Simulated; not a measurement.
Base system: InAs in the zinc blende structure (space group F-43m, No. 216; a = 6.0873 Å).

Method: PBEsol (PAW, no SOC).

Base values:

| Quantity | Value |
|---|---|
| Pressure | 0.0 GPa |
| Band gap | 0 eV (PBEsol wrongly closes it: the s-like level at Γ falls below the valence-band top; real InAs is a semiconductor) |

The change: the cell is scaled by 0.9700 in all directions, atoms relaxed at fixed cell.

**Question.** What happens to the valley order, pressure and energy relative to the base?

**Answer.** The valley order (the lowest conduction-band minima on the path, energy above the VBM, named in the base's zone) amounts to Γ 0.07 eV; L along ⟨111⟩ 1.03 eV; X along ⟨100⟩ 1.32 eV; the pressure goes from zero to 6.3 GPa; the energy goes up by 44 meV/atom.

The compression lifts the s-like level at Γ back above the valence bands and so opens a small gap, which PBEsol without spin–orbit coupling puts too low. The cells carry an imposed strain or load. No phonon test of stability was made. The final runs are not spin-polarised.
